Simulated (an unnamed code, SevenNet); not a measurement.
Ga (model structure, started from the lonsdaleite type, P6/mmm, No. 191, relaxed to flat honeycomb layers stacked directly on top of each other; a and c are those of the primitive cell with 2 atoms): properties by level of theory

| level (code) | lattice parameter a (Å) | c axis length (Å) |
|---|---|---|
| SevenNet-0 | 4.434 | 2.720 |
| SevenNet-l3i5 | 4.500 | ? |
| LDA (unnamed code) | 4.300 | 2.669 |
| PBE (unnamed code) | ? | ? |
| r²SCAN (unnamed code) | ? | ? |

What belongs in the gaps?


- SevenNet-l3i5, c axis length (Å): 2.652
- PBE (unnamed code), lattice parameter a (Å): 4.452
- PBE (unnamed code), c axis length (Å): 2.759
- r²SCAN (unnamed code), lattice parameter a (Å): 4.359
- r²SCAN (unnamed code), c axis length (Å): 2.723

The unnamed code's density-functional and Hartree–Fock values are scalar-relativistic unless marked +SOC, with PAW data made under PBE.

A model structure was made by putting elements into a prototype or built by hand; it is no filed structure, need not be a known phase, and can be a saddle point held by its symmetry.
